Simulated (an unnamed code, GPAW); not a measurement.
An unnamed-code input for a self-consistent single point of Ru3W (P6_3/mmc, 8 atoms in the cell) (DFT, LDA (PW92), plane waves, PAW files made with PBE):

Unnamed-code input:
```yaml
# Ru3W
crystal:
  lattice:
    - [5.48625300, 0.00000000, 0.00000000]
    - [-2.74312600, 4.75123500, 0.00000000]
    - [0.00000000, 0.00000000, 4.36587600]
  atoms:
    - { symbol: Ru, position: [0.16631500, 0.33263000, 0.25000000] }
    - { symbol: Ru, position: [0.83368500, 0.66737000, 0.75000000] }
    - { symbol: Ru, position: [0.83368500, 0.16631500, 0.75000000] }
    - { symbol: Ru, position: [0.16631500, 0.83368500, 0.25000000] }
    - { symbol: Ru, position: [0.66737000, 0.83368500, 0.25000000] }
    - { symbol: Ru, position: [0.33263000, 0.16631500, 0.75000000] }
    - { symbol: W, position: [0.33333300, 0.66666700, 0.75000000] }
    - { symbol: W, position: [0.66666700, 0.33333300, 0.25000000] }
basis:
  ecutwfc: 420.0
kpoints:
  mp_grid: { grid: [4, 4, 5] }
hamiltonian:
  xc: lda
  pseudopotentials: { paw: { folder: ./paw }, kind: paw }
scf:
  occupations: { method: gaussian, width: 0.136 }
output:
  forces: true
  eigenvalues: true
  stress: true
```

Task: Write the same calculation as an input for GPAW.

Result: One input that does it (others would too):

```python
from ase import Atoms
from ase.units import GPa
from gpaw import GPAW, PW

atoms = Atoms(['Ru', 'Ru', 'Ru', 'Ru', 'Ru', 'Ru', 'W', 'W'],
              cell=[[5.486253, 0.000000, 0.000000],
                    [-2.743126, 4.751235, 0.000000],
                    [0.000000, 0.000000, 4.365876]],
              scaled_positions=[[0.166315, 0.332630, 0.250000],
                                [0.833685, 0.667370, 0.750000],
                                [0.833685, 0.166315, 0.750000],
                                [0.166315, 0.833685, 0.250000],
                                [0.667370, 0.833685, 0.250000],
                                [0.332630, 0.166315, 0.750000],
                                [0.333333, 0.666667, 0.750000],
                                [0.666667, 0.333333, 0.250000]],
              pbc=True)

calc = GPAW(mode=PW(550),
            xc='LDA',
            kpts={'size': (4, 4, 5), 'gamma': True},
            occupations={'name': 'methfessel-paxton', 'width': 0.136, 'order': 0},
            nbands=-14,
            symmetry={'symmorphic': False, 'tolerance': 0.0005},
            maxiter=120,
            txt='-')

atoms.calc = calc

energy = atoms.get_potential_energy()
print('Energy (eV):', round(energy, 6))
forces = atoms.get_forces()
print('Forces (eV/Ang):')
print(forces.round(5))
stress = atoms.get_stress()
print('Stress (GPa, Voigt):', (stress / GPa).round(4))
```

Basis settings and potentials, where a program has them, do not carry over. This input uses DFT LDA (Perdew-Wang 92), plane waves, GPAW PAW datasets LDA (gpaw-data 1.0.1). LDA parametrisations can differ slightly between programs.

The starting cell comes from a database of computed structures (which also holds hypothetical and non-ambient phases and stackings), without a prior relaxation at this level. Its lattice was rescaled by a random factor within 2.5 % of one.
